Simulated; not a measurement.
# Defect calculation: Cu vacancy (V_Cu) in kesterite Cu2ZnSnS4

The numbers are results of PBE, PAW (plane waves to 420 eV), not measurements. Details: 64-site cell; 2×2×2 shifted k-points; start: the Cu(1) site; no spin–orbit coupling; no Hubbard U; the functional leaves the host a gap of only 0.05 eV; energies good to tenths of an eV.

Neighbours after relaxation, in Å: of the emptied site: S 2.30, S 2.30, S 2.30, S 2.30.

```csv
charge,moment (μB),largest move off a lattice site (Å)
0†,fractional,0.06
```

† Not settled in this cell, so no level is given: charge 0: fractional moment.

All states together cost around 100 core-minutes (rough).
